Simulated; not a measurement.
For YSi2 (model structure, started from the Al2Cu type, P4/mmm, No. 123, one formula unit in the tetragonal cell of a and c; the cell that was run holds 6 atoms), PBE (PAW) gives:

```
Item                   Value
-------------------  -------
lattice parameter a  3.749 Å
lattice parameter c  4.535 Å
```

Task: What does PBE-D3(BJ) (plane waves, PAW) give for the same quantities?

Result: 
- lattice constant a: 3.693 Å (shrinks by 1.5 %)
- lattice parameter c: 4.505 Å (falls by 0.7 %)

Changes are worked out from the printed values.

Unless a cell is named, each level is at its own relaxed cell (PBE 21.24, PBE-D3(BJ) 20.48 Å³/atom).

The program's density-functional and Hartree–Fock values are scalar-relativistic unless marked +SOC, with PAW data made under PBE.

A model structure was made by putting elements into a prototype or built by hand; it is no filed structure, need not be a known phase, and can be a saddle point held by its symmetry.
